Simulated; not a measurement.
CsSnI3, pressure series

Consider CsSnI3 in the cubic perovskite structure (space group Pm-3m, No. 221; a = 6.130 Å).

Cell and atoms are relaxed at each pressure.

All numbers come from PBEsol, PAW, 420 eV (no spin-orbit coupling).

Computed cases, in order: pressure −1 GPa; 0 GPa (base); pressure 3 GPa; pressure 7 GPa; pressure 15 GPa; pressure 30 GPa; pressure 50 GPa; pressure 75 GPa; pressure 100 GPa.

Between which two neighbouring cases does the band gap open or close?

Between 0 GPa (base) (0.10 eV) and pressure 3 GPa (zero). The whole series: pressure −1 GPa: 0.39 eV; 0 GPa (base): 0.10 eV; pressure 3 GPa: zero; pressure 7 GPa: zero; pressure 15 GPa: zero; pressure 30 GPa: zero; pressure 50 GPa: zero; pressure 75 GPa: zero; pressure 100 GPa: zero.

With I present, leaving out spin-orbit coupling can change the band edges. Load acts through the strain it causes; cell and atoms are relaxed under it. Stability against distortions was not tested. Competing high-pressure phases were not computed. All final runs are without spin polarisation. Many cubic perovskites are stable only at high temperature; tilts and polar distortions were not tested. A zero or small gap of CsSnI3 can be the functional's error rather than a property of the material.
